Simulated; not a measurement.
Take ZrN in the rock salt structure (space group Fm-3m, No. 225; a = 4.596 Å; relaxed with 0.1 eV smearing) as the base. Axes: x, y, z lie along the cube axes.

Structures relaxed with plane-wave PAW DFT at the PBE level (unnamed code 420 eV), spin-orbit coupling left out, earlier PAW set.

Base:

Simulated powder pattern, Cu Kα1, λ = 1.54056 Å (kinematic, ideal powder, no thermal factors, no anomalous dispersion; the 8 strongest lines at most, above 2 %, up to 2θ = 90°):

```tsv
2θ (°)	I/Imax (%)	hkl
33.75	100	(111)
39.17	89	(200)
56.60	57	(220)
67.55	43	(311)
70.99	19	(222)
84.20	9.0	(400)
```

Perturbation: the cell is stretched by 2.53 % along x with no lateral relaxation, atoms relaxed at fixed cell.

After the change:

Simulated powder pattern, Cu Kα1, λ = 1.54056 Å (kinematic, ideal powder, no thermal factors, no anomalous dispersion; the 8 strongest lines at most, above 2 %, up to 2θ = 90°):

```csv
2θ (°),d (Å),I/Imax (%),hkl
33.47,2.675,100,(111)
38.17,2.356,31,(200)
39.17,2.298,58,(020)
55.84,1.645,39,(220)
56.60,1.625,19,(022)
66.01,1.414,15,(311)
67.38,1.389,28,(131)
70.32,1.338,19,(222)
```

The indices refer to the base's conventional cell; one index is shown for lines that coincide. The space group is now I4/mmm (No. 139).

The cells carry an imposed strain or load. No phonon test of stability was made. All final runs are without spin polarisation.
